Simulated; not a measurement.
Start of a relaxation of MoTe2 on TiSe2 (TiSe2 octahedral (1T); MoTe2 trigonal-prismatic (1H); with Se of the lower layer towards Te of the upper; layers strained to one cell):

```yaml
crystal:
  lattice:
    - [3.48297, 0.00000, 0.00000]
    - [-1.74149, 3.01634, 0.00000]
    - [0.00000, 0.00000, 27.82000]
  atoms:
    - { symbol: Se, position: [0.66667, 0.33333, 0.32351] }
    - { symbol: Ti, position: [0.00000, 0.00000, 0.37922] }
    - { symbol: Se, position: [0.33333, 0.66667, 0.43494] }
    - { symbol: Te, position: [0.00000, 0.00000, 0.54637] }
    - { symbol: Mo, position: [0.66667, 0.33333, 0.61143] }
    - { symbol: Te, position: [0.00000, 0.00000, 0.67649] }
```

Method: PBE (plane waves to 420 eV, PAW). Scalar-relativistic, without spin–orbit coupling; the runs are not spin-polarised. Its k-point mesh 15×15×1, Fermi–Dirac width 0.05 eV. A dipole correction is on.

Without a dispersion term the force test is met over a range of spacings. Held fixed: the whole cell; free forces relaxed under 0.012 eV/Å.

Task: What does it relax into, and how much energy is released?

Result: The energy falls by 0.089 eV, and the end has space group P3m1, which the start had and the run cannot lower; the largest move of an atom within the cell is 0.538 Å (Te6).

```yaml
crystal:
  lattice:
    - [3.48297, 0.00000, 0.00000]
    - [-1.74149, 3.01634, 0.00000]
    - [0.00000, 0.00000, 27.82000]
  atoms:
    - { symbol: Se, position: [0.66667, 0.33333, 0.30429] }
    - { symbol: Ti, position: [0.00000, 0.00000, 0.36080] }
    - { symbol: Se, position: [0.33333, 0.66667, 0.41745] }
    - { symbol: Te, position: [0.00000, 0.00000, 0.56377] }
    - { symbol: Mo, position: [0.66667, 0.33333, 0.62983] }
    - { symbol: Te, position: [0.00000, 0.00000, 0.69582] }
```
